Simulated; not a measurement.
Consider Ge in the diamond structure (space group Fd-3m, No. 227; a = 5.6762 Å).

The change: full substitution Ge → C; the structure is relaxed again.

Levels (PAW): PBEsol (420 eV, no spin-orbit coupling); r2SCAN (500 eV, spin-orbit coupling left out); HSE06 (420 eV, no spin-orbit coupling).

At the geometry relaxed with PBEsol, these levels gave the following band gaps, in shuffled order: (a) 4.03 eV, (b) 4.38 eV, (c) 5.31 eV.

**Question.** Match each gap to its level.

**Answer.** (a) PBEsol; (b) r2SCAN; (c) HSE06.

Single points use the geometry relaxed with PBEsol. HSE06 was sampled on its mesh, a few special points and the semilocal edge points, so its gap is an upper bound. No phonon test of stability was made.
